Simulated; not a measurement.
Start from BN in the zinc blende structure (space group F-43m, No. 216; a = 3.6057 Å). Axes: x, y, z lie along the cube axes.

Method: PBEsol, without spin-orbit coupling.

One thing is altered: the cell is scaled by 1.0250 in all directions; the atoms relax in the strained cell.

**Question.** Predict the stress tensor and what it implies for the stiffness.

**Answer.** Stress of the strained cell less that of the base (GPa, compression positive):
```
 -24.91    0.00    0.00
   0.00  -24.91    0.00
   0.00    0.00  -24.91
```

Then B = −ΔP/(ΔV/V₀) with ΔV/V₀ = 0.0769 gives secant stiffness values (nonlinear terms included at this strain): B ≈ 324 GPa.

As a check, the harmonic strain energy −½ V₀ Δσ:ε is 34 meV/atom; the computed energy rise is 37 meV/atom.

No phonon test of stability was made.
